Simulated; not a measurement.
The reference is IrO$_{2}$ in the rutile structure (space group P4_2/mnm, No. 136; a = 4.529 Å, c = 3.180 Å). Axes: x, y, z lie along a, b, c of the conventional cell.

(Cell as relaxed with PBE.)

Levels (PAW): PBE (420 eV, no spin-orbit coupling); r2SCAN (500 eV, scalar-relativistic without spin-orbit coupling).

Each level relaxes its own structure.

| base | PBE | r2SCAN |
|---|---|---|
| volume per atom | 10.87 Å³ | 10.61 Å³ |
| lattice parameter a | 8.559 bohr | 8.481 bohr |
| band gap | zero | zero |

Modification: the symmetric strain tensor [-0.0211 -0.0123 -0.0097; -0.0123 0.0134 0.0143; -0.0097 0.0143 -0.0079]; the atoms relax in the strained cell.

| quantity | PBE | r2SCAN |
|---|---|---|
| band gap | zero | zero |
| energy relative to the base (free energy F) | +13 meV/atom | +13 meV/atom |
| largest internal atomic displacement | 0.034 Å | 0.036 Å |
| pressure (mean of the normal stresses, compression positive) | 4.9 GPa | 5.4 GPa |
| shortest interatomic distance | 3.673 bohr | 3.641 bohr |

PBE's pressure lies 0.5 GPa below r2SCAN's; PBE's shortest interatomic distance lies 0.032 bohr above r2SCAN's (0.9 %); the two agree on the band gap and energy relative to the base. Neither level is exact; r2SCAN is the comparison here, not a measurement.

Without a gap, meshes like the base's 10×10×15 leave anisotropic stresses uncertain by several tenths of a GPa, and small strain energies with them. No phonon test of stability was made. No Hubbard U is applied, and correlation can decide whether such a compound is a metal. The final runs are not spin-polarised.
